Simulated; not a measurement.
A bare Pt wire along [110], 7 atoms a period, off equilibrium:

```
CELL_PARAMETERS angstrom
     17.00000     0.00000     0.00000
      0.00000    15.00000     0.00000
      0.00000     0.00000     2.80721
ATOMIC_POSITIONS crystal
  Pt 0.33487 0.50000 0.00000
  Pt 0.41743 0.36767 0.50000
  Pt 0.41743 0.63233 0.50000
  Pt 0.50000 0.50000 0.00000
  Pt 0.58257 0.36767 0.50000
  Pt 0.58257 0.63233 0.50000
  Pt 0.66513 0.50000 0.00000
```

The numbers are results of PBE (plane waves to 420 eV, PAW), not measurements. Mesh 1×1×22. No spin polarisation, so a magnetic state wasn't tested. One-dimensional cell, images about 11 Å apart. An idealised model, cut from the bulk lattice. Values not marked SOC lack spin–orbit coupling. Fermi–Dirac width 0.05 eV.

What forces act on the atoms (eV/Å, in the order given)?


```tsv
atom	Fx	Fy	Fz
Pt1	1.051	0.000	0.000
Pt2	0.296	0.813	0.000
Pt3	0.296	-0.813	0.000
Pt4	0.000	0.000	0.000
Pt5	-0.296	0.813	0.000
Pt6	-0.296	-0.813	0.000
Pt7	-1.051	0.000	0.000
```
